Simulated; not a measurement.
The complex Mo vacancy + Pd on the Mo site in bcc Mo (the Mo site; Mo 2.74 Å away) and its isolated parts, neutral cells.

These are PBE, PAW (plane waves to 420 eV) values and carry that method's errors. Details: 54-site cell; 4×4×4 shifted k-points; energies good to tenths of an eV; the relaxation kept the symmetry of the starting site.

```json
[
 {"defect": "Mo vacancy", "charge": "0", "E_f, elements as references (eV)": "2.96"},
 {"defect": "Pd on the Mo site", "charge": "0", "E_f, elements as references (eV)": "0.77"},
 {"defect": "Mo vacancy + Pd on the Mo site", "charge": "0", "E_f, elements as references (eV)": "3.25"}
]
```

Binding energy, the parts less the complex: 2.96 + 0.77 − (3.25) = 0.48 eV, bound.
